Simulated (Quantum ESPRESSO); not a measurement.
## A self-consistent single point of BaN2 (C2/c, 6 atoms in the cell) with Quantum ESPRESSO

Method of the run: PBEsol, GBRV 1.5 ultrasoft (PBESOL) pseudopotentials (plane waves; Quantum ESPRESSO).

This input was run:

```fortran
&CONTROL
    calculation = 'scf',
    prefix = 'run',
    outdir = './tmp',
    pseudo_dir = './',
    tprnfor = .true.,
    tstress = .true.,
/
&SYSTEM
    ibrav = 0,
    nat = 6,
    ntyp = 2,
    ecutwfc = 40,
    ecutrho = 200,
    occupations = 'smearing',
    smearing = 'fermi-dirac',
    degauss = 0.0073499,
/
&ELECTRONS
    conv_thr = 1.0d-9,
    mixing_beta = 0.3,
/
ATOMIC_SPECIES
Ba   137.3270  ba_pbesol_v1.uspp.F.UPF
N     14.0070  n_pbesol_v1.2.uspp.F.UPF
ATOMIC_POSITIONS {crystal}
Ba    0.2040700000    0.7959300000    0.7500000000
Ba    0.7959300000    0.2040700000    0.2500000000
N     0.4439300000    0.1500100000    0.5452000000
N     0.5560700000    0.8499900000    0.4548000000
N     0.8499900000    0.5560700000    0.9548000000
N     0.1500100000    0.4439300000    0.0452000000
K_POINTS {automatic}
6 6 4  0 0 0
CELL_PARAMETERS {angstrom}
   3.6085340000    -2.2400670000     0.0000000000
   3.6085340000     2.2400670000     0.0000000000
  -1.9179570000     0.0000000000     7.1033330000
```

Output, abridged:

```
     Message from routine setup:
     using ibrav=0 with symmetry is DISCOURAGED, use correct ibrav instead
     G-vector sticks info
     --------------------
     sticks:   dense  smooth     PW     G-vecs:    dense   smooth      PW
     Sum         921     739    223                36969    26425    4469

     bravais-lattice index     =            0
     lattice parameter (alat)  =       8.0262  a.u.
     unit-cell volume          =     774.9623 (a.u.)^3
     number of atoms/cell      =            6
     number of atomic types    =            2
     number of electrons       =        40.00
     number of Kohn-Sham states=           24
     kinetic-energy cutoff     =      40.0000  Ry
     charge density cutoff     =     200.0000  Ry
     scf convergence threshold =      1.0E-09
     mixing beta               =       0.3000
     number of iterations used =            8  plain     mixing
     Exchange-correlation= SLA  PW   PSX  PSC
                           (   1   4  10   8   0   0   0)

     crystal axes: (cart. coord. in units of alat)
               a(1) = (   0.849610  -0.527412   0.000000 )
               a(2) = (   0.849610   0.527412   0.000000 )
               a(3) = (  -0.451573   0.000000   1.672441 )

     reciprocal axes: (cart. coord. in units 2 pi/alat)
               b(1) = (  0.588505 -0.948026  0.158901 )
               b(2) = (  0.588505  0.948026  0.158901 )
               b(3) = ( -0.000000  0.000000  0.597928 )

     ./ba_pbesol_v1.uspp.F.UPF
     Pseudo is Ultrasoft + core correction, Zval = 10.0
     Using radial grid of  907 points,  7 beta functions with:
     Q(r) pseudized with  6 coefficients,  rinner =    1.700   1.700   1.700
                                                       1.700   1.700   1.700
                                                       1.700

     ./n_pbesol_v1.2.uspp.F.UPF
     Pseudo is Ultrasoft + core correction, Zval =  5.0
     Using radial grid of  729 points,  4 beta functions with:
     Q(r) pseudized with  8 coefficients,  rinner =    0.900   0.900   0.900

     atomic species   valence    mass     pseudopotential
     Ba               10.00   137.32700     Ba( 1.00)
     N                 5.00    14.00700     N ( 1.00)

      4 Sym. Ops., with inversion, found ( 2 have fractional translation)

   Cartesian axes

     site n.     atom                  positions (alat units)
         1        Ba     tau(   1) = (   0.5109304   0.3121539   1.2543311  )
         2        Ba     tau(   2) = (   0.7367167  -0.3121539   0.4181104  )
         3        N      tau(   3) = (   0.2584199  -0.1550168   0.9118151  )
         4        N      tau(   4) = (   0.9892272   0.1550168   0.7606264  )
         5        N      tau(   5) = (   0.7634409  -0.1550168   1.5968471  )
         6        N      tau(   6) = (   0.4842062   0.1550168   0.0755944  )

     number of k points=    47  Fermi-Dirac smearing, width (Ry)=  0.0073
                       cart. coord. in units 2pi/alat
        k(    1) = (   0.0000000   0.0000000   0.0000000), wk =   0.0138889
        k(    2) = (   0.0000000   0.0000000   0.1494821), wk =   0.0277778
        k(    3) = (   0.0000000   0.0000000  -0.2989641), wk =   0.0138889
   [... 44 lines left out ...]

     Dense  grid:    36969 G-vectors     FFT dimensions: (  40,  40,  64)

     Smooth grid:    26425 G-vectors     FFT dimensions: (  36,  36,  60)

     Initial potential from superposition of free atoms

     starting charge      39.9723, renormalised to      40.0000

     negative rho (up, down):  1.921E-01 0.000E+00

     Self-consistent Calculation

     iteration #  1     ecut=    40.00 Ry     beta= 0.30
     Davidson diagonalization with overlap
     ethr =  1.00E-02,  avg # of iterations =  2.0

     negative rho (up, down):  1.874E-01 0.000E+00

     total energy              =    -220.91106445 Ry
     estimated scf accuracy    <       0.57844676 Ry

     iteration #  2     ecut=    40.00 Ry     beta= 0.30
     Davidson diagonalization with overlap
     ethr =  1.45E-03,  avg # of iterations =  2.4

     negative rho (up, down):  1.823E-01 0.000E+00

     total energy              =    -220.98159953 Ry
     estimated scf accuracy    <       0.04008814 Ry

     iteration #  3     ecut=    40.00 Ry     beta= 0.30
     Davidson diagonalization with overlap
     ethr =  1.00E-04,  avg # of iterations =  4.7

     negative rho (up, down):  1.741E-01 0.000E+00

     total energy              =    -220.98453052 Ry
     estimated scf accuracy    <       0.01365844 Ry

   [... 7 blocks of this kind left out ...]

     iteration # 11     ecut=    40.00 Ry     beta= 0.30
     Davidson diagonalization with overlap
     ethr =  1.22E-10,  avg # of iterations =  4.0

     negative rho (up, down):  1.716E-01 0.000E+00

     total energy              =    -220.98757796 Ry
     estimated scf accuracy    <          1.2E-09 Ry

     iteration # 12     ecut=    40.00 Ry     beta= 0.30
     Davidson diagonalization with overlap
     ethr =  2.98E-12,  avg # of iterations =  3.7

     negative rho (up, down):  1.716E-01 0.000E+00

     End of self-consistent calculation

          k = 0.0000 0.0000 0.0000 (  3299 PWs)   bands (ev):

   -18.8852 -18.7696 -12.9221 -12.7723  -4.3554  -3.9714  -3.9682  -3.9564
    -3.8923  -3.8445  -1.0673  -1.0349   2.0170   2.2629   2.3700   2.4236
     2.8437   3.1360   8.2918   8.2942   8.5769   9.3954  11.3017  11.5736

          k = 0.0000 0.0000 0.1495 (  3313 PWs)   bands (ev):

   -18.8687 -18.7870 -12.8996 -12.7937  -4.3001  -4.0309  -3.9658  -3.9643
    -3.8861  -3.8478  -1.0567  -1.0342   2.0498   2.0927   2.2253   2.6487
     2.8709   3.1831   8.3722   8.3990   8.5686   9.1320  11.2473  11.6233

   [... 45 blocks of this kind left out ...]

     the Fermi energy is     9.0022 ev

!    total energy              =    -220.98757797 Ry
     estimated scf accuracy    <          6.5E-11 Ry
     smearing contrib. (-TS)   =      -0.00818370 Ry
     internal energy E=F+TS    =    -220.97939427 Ry

     The total energy is F=E-TS. E is the sum of the following terms:
     one-electron contribution =     -32.32707018 Ry
     hartree contribution      =      35.71861512 Ry
     xc contribution           =     -76.24459644 Ry
     ewald contribution        =    -148.12634277 Ry

     convergence has been achieved in  12 iterations

     negative rho (up, down):  1.716E-01 0.000E+00

     Forces acting on atoms (cartesian axes, Ry/au):

     atom    1 type  1   force =     0.00000000   -0.00804810    0.00000000
     atom    2 type  1   force =     0.00000000    0.00804810    0.00000000
     atom    3 type  2   force =    -0.00521290   -0.00833021   -0.00532151
     atom    4 type  2   force =     0.00521290    0.00833021    0.00532151
     atom    5 type  2   force =     0.00521290   -0.00833021    0.00532151
     atom    6 type  2   force =    -0.00521290    0.00833021   -0.00532151

     Total force =     0.025082     Total SCF correction =     0.000011

     negative rho (up, down):  1.716E-01 0.000E+00
          total   stress  (Ry/bohr**3)                   (kbar)     P=      -39.05
  -0.00023650   0.00000000  -0.00002615          -34.79        0.00       -3.85
   0.00000000  -0.00031114  -0.00000000            0.00      -45.77       -0.00
  -0.00002615   0.00000000  -0.00024883           -3.85        0.00      -36.60

   JOB DONE.
```

The run converged in 12 iterations.

The starting cell comes from a database of computed structures (which also holds hypothetical and non-ambient phases and stackings), without a prior relaxation at this level. Its lattice was rescaled by a random factor within 2.5 % of one. With a pressure of about -4 GPa the cell is away from its equilibrium volume at this level. The run gives no clean gap (levels at the Fermi energy touch, overlap or are partly filled at this smearing), which alone does not show that the compound is a metal.

Cost on one core of a shared machine: roughly 2 min.
